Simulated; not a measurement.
# ZnInGaO4, element substitutions

Take ZnInGaO4 (space group R3m, No. 160; a = 3.3150 Å, c = 25.7543 Å (hexagonal axes)) as the base. This is an ordered model with Ga and Zn in separate layers; in the real crystal they are mixed over the same sites.

Each row replaces one element on all its sites; cell and atoms are relaxed.

Levels (PAW, earlier PAW set): PBEsol (420 eV, without spin-orbit coupling); r2SCAN (500 eV, scalar-relativistic without spin-orbit coupling); PBEsol+SOC (420 eV, spin-orbit coupling included).

Band gaps by level, all at the geometries relaxed with PBEsol:

| case | PBEsol | r2SCAN | PBEsol+SOC |
|---|---|---|---|
| base | 1.17 eV | 1.74 eV | 1.15 eV |
| O → S | zero | 0.25 eV | zero |
| Zn → Cd | 0.67 eV | 1.22 eV | 0.66 eV |

Single points use the geometry relaxed with PBEsol. The spin-orbit shifts are approximate. Whether these cells are dynamically stable was not tested. As relaxed here, ZnInGaS4 and CdInGaO4 are hypothetical phases, not in the database extracts checked. The runs without spin-orbit coupling are not spin-polarised. ZnInGaS4 changed shape or symmetry markedly on relaxing and may have left the parent's structure type. A zero or small gap of ZnInGaS4 can be the functional's error rather than a property of the material.
